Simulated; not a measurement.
Base system: CdS in the zinc blende structure (space group F-43m, No. 216; a = 5.927 Å). Axes: x, y, z lie along the cube axes.

Computed with PBE (PAW, spin-orbit coupling left out), earlier PAW set.

For the base:

```
Quantity                                    Result
-----------------------------  -------------------
Gap character                          direct at Γ
Pressure                                  0.00 GPa
Valence-band top at Γ          0.00, 0.00, 0.00 eV
Shortest interatomic distance              2.567 Å
```

One thing is altered: biaxial strain −4.09 %, plane normal [001], relaxed out of plane (Cartesian); in-plane vectors clamped, the third vector and the atoms free.

Task: What happens to the gap character, pressure, valence-band top at Γ and shortest interatomic distance?

Result: The gap character is still direct at Γ; the pressure (mean of the normal stresses, compression positive) goes from zero to 1.44 GPa; the valence-band top at Γ (three highest levels, from the VBM) becomes 0.00, 0.00, -0.34 eV (base: 0.00, 0.00, 0.00 eV); the shortest interatomic distance drops by 0.020 Å, from 2.567 Å to 2.547 Å.

No phonon test of stability was made. k-point labels follow each cell's own Brillouin zone.
